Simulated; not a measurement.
GaN (zinc blende strained to R3m), PBE with spin-orbit coupling, rigid bands: Condition of this run: biaxial stress in (111) of -16 GPa (compression positive) (the target of the relaxation). band gap 1.05 eV, N_c = 1.16e18 cm⁻³ and N_v = 2.16e19 cm⁻³ at 300 K, direction-averaged conductivity masses of 0.131 mₑ (electrons) and 0.561 mₑ (holes). Take k_BT = 0.02585 eV.

What thermal injection velocity √(2k_BT/πm) limits a ballistic channel?

1.49e7 cm/s for electrons and 7.18e6 cm/s for holes, a ratio of √(m_h/m_e) = 2.07, for dilute carriers and the direction-averaged masses. The strain makes holes much lighter along [111] than in the (111) plane, so a real p-channel's velocity depends on its direction, and in the plane it is lower than this.

Find the intrinsic carrier density and the intrinsic Fermi level.

n_i = √(N_c N_v) exp(−E_g/2k_BT) = 5.01e18 × exp(−20.31) = 7.6e9 cm⁻³. The level lies (k_BT/2) ln(N_v/N_c) = 38 meV from mid-gap (positive towards the conduction band). Each 0.1 eV added to the gap lowers n_i by a factor of 6.9.

What built-in voltage has an abrupt junction with N_A = 1e17 and N_D = 1e17 cm⁻³, all dopants ionised?

V_bi = E_g/e − (k_BT/e) ln(N_c N_v/(N_A N_D)) = 1.05 − 0.02585 × 7.83 = 0.85 V. It follows the computed gap one for one.

Rigid, parabolic bands with the computed gap, which PBE makes far too small in GaN, so the true n_i is many orders of magnitude lower and the built-in voltage higher; masses take one relaxation time for all states. Geometry: cell and atoms relaxed with PBEsol.
